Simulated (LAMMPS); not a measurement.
Atomistic model of a symmetric tilt boundary about [001] in Pd (fcc), boundary plane (430) of one grain on (4-30) of the other.

Computed with classical force field (static), pair style eam, the elements' _u3.eam files (universal-3 set of Foiles, Baskes and Daw) (LAMMPS).

Starting crystal:

Pd has the cubic space group Fm-3m (No. 225), the fcc (Cu type) structure, Pearson symbol cF4. Cell: a = b = c = 3.890 Å, α = β = γ = 90.00°. Pd on 4a has 12 Pd at 2.751 Å (cuboctahedral). (Neighbours: up to the widest gap in distance over summed covalent radii, below 1.35, at either atom.)

**Question.** Give the excess volume, the boundary energy (lowest found), the largest excess energy of an atom, the disorientation (full cubic symmetry) as this potential yields it.

**Answer.** excess volume: 0.14 Å; boundary energy (lowest found): 0.628 J/m²; largest excess energy of an atom: 0.34 eV; disorientation (full cubic symmetry): 16.26 °.
